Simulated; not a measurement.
The complex Nb vacancy + H interstitial in bcc Nb (the Nb site; off centre in the vacancy) and its isolated parts, neutral cells.

Calculation: PBE, PAW (plane waves to 420 eV). Set-up: 54-site cell; 4×4×4 shifted k-points; finite-size errors of tenths of an eV; the relaxation kept the symmetry of the starting site.

| defect | charge | E_f, elements as references (eV) |
|---|---|---|
| Nb vacancy | 0 | 2.85 |
| H interstitial | 0 | -0.39 |

Question: Is the complex bound, and by how much?

Answer: The complex has E_f = 2.11 eV: 2.85 + -0.39 − (2.11) = 0.35 eV, bound.
